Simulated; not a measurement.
Most stable of the computed structures of the (111)A surface of zinc-blende CdTe (Cd plane on top) against the chemical potentials. Δμ(H) counts from half an H2 molecule at 0 K; Δμ(Cd) runs from -0.93 eV (Te-rich) to 0 (Cd-rich), a span set by the bulk's formation energy. Candidates: 2x2 Te adatom at H3; 2x2 with 3 H on 4 top atoms [spin start, no net moment]; Te trimer, 2x2 (1 Te–Te bonds broke); 2x2 Cd vacancy; 2x2 Te adatom at T4 (1 Te–Te bonds broke); 2x2 Cd adatom at H3; relaxed from the ideal Cd-terminated 1x1 (like top atoms buckled by 1.2 Å); 2x2 with 2 H on 4 top atoms; 2x2 Cd adatom at T4 (1 Cd–Te bonds broke); 2x2 Te adatom at T1 [spin, 0.4 μB a cell]. Reservoirs: Cd: hcp Cd, Te: trigonal Te. These are constructed structures in small cells; real faces may alloy, dewet or reconstruct in larger ones, and not all known structures of the face are among them. Slabs of about 17 Å with all that they carry, Fermi-Dirac smearing of 0.025 eV. Bottom of the slabs: H caps. Relaxed from the named starts with such symmetry as they have, on meshes of like density; energies extrapolated to zero smearing; no spin-orbit coupling, no U. Spin-polarised runs, if any, are marked in brackets, and their order is one that fits the cell; the others ran without spin.

These are PBE (plane waves to 420 eV, PAW) values and carry that method's errors.

| Δμ(H) (eV) | Δμ(Cd) = -0.93 eV | Δμ(Cd) = -0.70 eV | Δμ(Cd) = -0.46 eV | Δμ(Cd) = -0.23 eV | Δμ(Cd) = 0.00 eV |
|---|---|---|---|---|---|
| -2.0 | 2x2 Cd vacancy | 2x2 Cd vacancy | 2x2 Cd vacancy | 2x2 Cd vacancy | 2x2 Cd vacancy |
| -1.5 | 2x2 Cd vacancy | 2x2 Cd vacancy | 2x2 Cd vacancy | 2x2 Cd vacancy | 2x2 Cd vacancy |
| -1.0 | 2x2 Cd vacancy | 2x2 Cd vacancy | 2x2 Cd vacancy | 2x2 Cd vacancy | 2x2 Cd vacancy |
| -0.5 | 2x2 Cd vacancy | 2x2 Cd vacancy | 2x2 Cd vacancy | 2x2 Cd vacancy | 2x2 Cd vacancy |
| 0.0 | 2x2 Cd vacancy | 2x2 Cd vacancy | 2x2 Cd vacancy | 2x2 Cd vacancy | 2x2 Cd vacancy |

Of these candidates, the 2x2 Cd vacancy is the most stable at every point of the table, from Te-rich to Cd-rich and with or without hydrogen.
